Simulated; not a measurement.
The cell is built on a prototype and need not be the phase stable at ambient conditions.

By r2SCAN, the system below comes out a metal.

A figure of merit of an interconnect metal is its ballistic conductance per area.

Given:

```yaml
crystal:
  lattice:
    - [3.03752, 0.00000, 0.00000]
    - [0.00000, 14.01817, 0.00000]
    - [1.51876, 4.67272, 0.87686]
  atoms:
    - { symbol: Ta, position: [0.00000, 0.00000, 0.00000] }
    - { symbol: O, position: [0.00000, 0.74611, 0.00000] }
    - { symbol: O, position: [0.00000, 0.25389, 0.00000] }
```

Space group of this cell: R-3m. The cell was relaxed by PBE-D3(BJ); by r2SCAN its mean pressure is -2.1 GPa.

The current flows along the normal of the first two printed cell vectors. No spin-orbit coupling; the value is a mean over 0.1 eV about the Fermi level.

Problem. Give the ballistic conductance per area that r2SCAN yields.

Solution. 0.96 × 10¹⁵ S/m² for both spins.
